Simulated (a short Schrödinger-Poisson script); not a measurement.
**Symmetric double-gate stack, ZrO2 on p-type Si(100)**

Stack: symmetric double-gate stack, ZrO2 on p-type Si(100), at 300 K.

```csv
layer,material,thickness (nm),Na (cm⁻³)
1,ZrO2,10.2,-
2,Si,14,6e15
3,ZrO2,10.2,-
```

The device is made up for the run: typed textbook-type constants, with dimensions and the other settings drawn at random. ZrO2: permittivity 25, conduction-band edge (eV) 1.45, gap (eV) 5.7, electron mass (mₑ) 0.3. Si: permittivity 11.7, conduction-band edge (eV) 0, gap (eV) 1.124, Nv at 300 K (cm⁻³) 3.1e19.

Channel valleys (confinement mass, in-plane density-of-states mass, number): Δ2 0.916, 0.19, 2; Δ4 0.19, 0.417, 4. At the gates, both at one voltage, the conduction-band edge of layer 1 lies 1.46 eV − eVg above the Fermi level of the channel. Gaps are held at their typed values at every temperature. Mesh 0.03 nm at interfaces.

From a short Schrödinger-Poisson script (our own, NumPy): 1D Poisson equation in equilibrium, electrons quantum, Hartree (BenDaniel-Duke, 12 states a valley, the channel's in-plane mass for all, wave functions ending at the dielectric), parabolic valleys, classical holes, full ionisation, no traps, pinning or gate leakage.

| Vg (V) | electrons (cm⁻²) | C (μF/cm²) | Δ2 E0 (meV) | Δ2 E1 (meV) | Δ4 E0 (meV) | Δ4 E1 (meV) |
|---|---|---|---|---|---|---|
| -0.3 | 1.66e8 | < 0.003 | 312.6 | 318.9 | 320.6 | 350.9 |
| -0.25 | 1.14e9 | 0.00721 | 262.7 | 268.9 | 270.7 | 300.9 |
| -0.2 | 7.78e9 | 0.0482 | 213.1 | 219.3 | 221.1 | 251.3 |
| -0.15 | 4.87e10 | 0.274 | 165.8 | 171.8 | 173.8 | 203.8 |
| -0.1 | 2.21e11 | 0.901 | 127.0 | 132.0 | 135.0 | 164.1 |
| -0.05 | 6.09e11 | 1.56 | 101.1 | 104.5 | 109.8 | 136.9 |
| 0 | 1.16e12 | 1.98 | 83.9 | 85.5 | 94.2 | 119.0 |
| 0.05 | 1.83e12 | 2.27 | 70.5 | 71.2 | 84.1 | 106.5 |
| 0.1 | 2.57e12 | 2.47 | 59.2 | 59.5 | 76.9 | 97.1 |
| 0.15 | 3.37e12 | 2.63 | 49.5 | 49.6 | 71.5 | 89.9 |
| 0.2 | 4.21e12 | 2.76 | 41.0 | 41.0 | 67.3 | 84.1 |
| 0.25 | 5.09e12 | 2.87 | 33.4 | 33.4 | 63.9 | 79.4 |
| 0.3 | 5.99e12 | 2.95 | 26.6 | 26.6 | 61.1 | 75.4 |
| 0.35 | 6.93e12 | 3.03 | 20.5 | 20.5 | 58.7 | 72.0 |
| 0.4 | 7.88e12 | 3.09 | 14.8 | 14.8 | 56.7 | 69.1 |
| 0.45 | 8.85e12 | 3.14 | 9.6 | 9.6 | 54.9 | 66.5 |
| 0.5 | 9.84e12 | 3.19 | 4.7 | 4.7 | 53.3 | 64.3 |
| 0.55 | 1.08e13 | 3.23 | 0.1 | 0.1 | 51.8 | 62.2 |
| 0.6 | 1.19e13 | 3.26 | -4.2 | -4.2 | 50.5 | 60.3 |
| 0.65 | 1.29e13 | 3.29 | -8.3 | -8.3 | 49.3 | 58.6 |
| 0.7 | 1.39e13 | 3.32 | -12.3 | -12.3 | 48.1 | 57.0 |

Subbands count from the Fermi level. The capacitance is that of both gates.
